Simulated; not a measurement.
Functionals compared on CH3 on the 1x1 (111) surface of fcc Pd, one in a 2x2 cell, started at the site 'bridge Pd-Pd (span 2.8 Å)', in the program (plane waves, PAW). The structure was relaxed with PBE; the other rows are single points on it, each with its references at the same level. Cutoff 420 eV (500 eV for r2SCAN).

Slab: 20 atoms, 6.8 Å thick at the start under the adsorbate (thin: gaps and levels are the slab's own); k 6x6x1, smearing 0.1 eV, dipole-corrected; 8 atoms held, the rest relaxed; no symmetry held; no spin, no spin-orbit, no U, no dispersion correction. At the end it is bonded to Pd. In PBE it is, or lies within 0.03 eV of, the lowest of the starts that converged. These notes are the PBE run's. Adsorption energies are against CH4(g) − ½ H2(g). A negative adsorption energy means that the adsorbate is more stable on the surface than in its reference.

```csv
functional,adsorption energy (eV),work function of the top face (eV),change of the work function (eV),rough cost of the single point
PBE,0.72,4.66,-0.58,–
RPBE,0.89,4.53,-0.52,roughly 5 core-minutes
r2SCAN,0.55,4.66,-0.57,about 16 core-minutes (a rough figure)
```

The program is a first-principles code.
